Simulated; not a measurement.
## Point defect W vacancy + W vacancy (V_W+V_W) in bcc W

Computed with PBE, PAW (plane waves to 420 eV). Cell and caveats: 54-site cell; 4×4×4 shifted k-points; start: the W site; W 2.76 Å away; no spin–orbit coupling; finite-size errors of tenths of an eV; the relaxation kept the symmetry of the starting site; relaxed from one start, so a lower configuration may exist.

Neighbours after relaxation, in Å: of the emptied site: W 2.71, W 2.71, W 2.71, W 2.73, W 2.73, W 2.73, W 2.75; of the emptied site: W 2.71, W 2.71, W 2.71, W 2.73, W 2.73, W 2.73, W 2.75.

Formation energies E_f are those of the neutral cell. Chemical conditions: host crystal and elements as references (Δμ(W) = 0.00 eV; only phases computed here count, gases as isolated molecules at 0 K). Reference phases: W: bcc W.

| charge | moment (μB) | point group | largest move off a lattice site (Å) | E_f, host crystal and elements as references (eV) |
|---|---|---|---|---|
| 0 | not spin-polarised | D3d | 0.05 | 6.44 |

Point groups are those of the whole cell at tolerances of 0.03 and 0.1 Å ("near" where only the looser one holds); none is given for unsettled states.

All states together cost very roughly 24 core-minutes.
